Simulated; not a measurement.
**How the cohesive energy of rock-salt LuN moves with the method**

No measured value is used here.

```tsv
level (code)	value (eV/atom)	cell (Å³/atom)
LDA	?	12.62
BLYP	5.96	13.95
PBE	?	13.50
revPBE	6.07	13.75
PBE-D3(BJ)	6.82	13.17
HSE06	6.34	13.45
PBE0	6.35	13.46
```

Question: Fill in the missing entries.

Answer: 
- LDA, value (eV/atom): 7.55
- PBE, value (eV/atom): 6.48

Free atoms are spin-polarised, in the lowest state found; at levels without +SOC their spin–orbit coupling is left out.  Density-functional levels without +SOC have no spin–orbit coupling, which shifts binding energies of heavy elements. Each level is taken at its own relaxed cell. Cutoffs and k meshes differ between the levels. The program's density-functional and Hartree–Fock values are scalar-relativistic unless marked +SOC, with PAW data made under PBE.
